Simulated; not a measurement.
Consider MgS in the rock salt structure (space group Fm-3m, No. 225; a = 5.203 Å). Axes: x, y, z lie along the cube axes.

Calculations: plane-wave PAW DFT at the r2SCAN level (unnamed code 500 eV), scalar-relativistic without spin-orbit coupling.

Strains are applied to the cell and any free atomic positions relax.

One change was made to it. Results:

The band gap drops by 0.086 eV (3.46 eV → 3.38 eV); the electron mass goes from 0.53 mₑ along k, 0.31 mₑ across (at X) to 0.51 mₑ along k, 0.32 mₑ across (at X); the smallest direct gap increases by 0.213 eV to 4.86 eV; the energy grows by 8.5 meV/atom.

### Question
Name the change that was made.
A) uniaxial strain ε_zz = −1.50 %
B) uniaxial strain ε_zz = −2.00 %
C) uniaxial strain ε_zz = −2.50 %
D) uniaxial strain ε_zz = −3.00 %
E) uniaxial strain ε_zz = −0.50 %

### Answer
D, uniaxial strain ε_zz = −3.00 %. The energy rise tells the options apart, since it grows roughly as the square of the strain. The electron masses hardly differ between these strains and cannot decide it.

Effective masses come from finite differences of ±0.01 Å⁻¹. Along k means along the line from Γ to the band edge. Whether these cells are dynamically stable was not tested.
